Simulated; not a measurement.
# Step by step: energy to part H4C (F-43c) into free CH4 molecules, per molecule

Consider the energy to part H4C (F-43c) into free CH4 molecules, per molecule. Reaction: H4C (F-43c) → CH4 (gas).

H4C (F-43c), 40 atoms in the primitive cell, which is a quarter of the conventional one; this is a structure built by hand that this text hasn't matched to a measured one. Conventional cell: a = 11.6158 Å, b = 11.6158 Å, c = 11.6158 Å, α = 90.00°, β = 90.00°, γ = 90.00°.

An isolated CH4 molecule (singlet) in a box of 12 × 12 × 13 Å.

Method: PAW, neutral cells at 0 K with nuclei at rest, on structures from PBE+D3(BJ). The program runs with its default PAW set. Other levels take these structures, unless marked own geometry. The lattices are those relaxed with PBE+D3(BJ), so at other levels the solids can be strained, which adds to the spread. Larger cells are relaxed from a start prepared with the learned potential CHGNet, on a coarser mesh till forces fall under 0.03 eV/Å, which some starts already meet.

Total energies of the cells in eV, at zero smearing width. They compare only within one column; the weights balance every element.

| cell | atoms | weight | r2SCAN+D4 | r2SCAN+D4 (own geometry) |
|---|---|---|---|---|
| H4C (F-43c) | 40 | −1 | -2534.50414 | -2534.54433 |
| CH4 (gas) | 5 | +8 | -316.69720 | -316.70160 |

r2SCAN+D4: − (-2534.50414) + 8 × (-316.69720) = 0.927 eV; dividing by 8 gives 0.12 eV.

r2SCAN+D4 (own geometry): − (-2534.54433) + 8 × (-316.70160) = 0.932 eV; dividing by 8 gives 0.12 eV.

What follows from the r2SCAN+D4 value: Per mole of the reaction as written, 0.116 eV × 96.485 = 11.2 kJ.
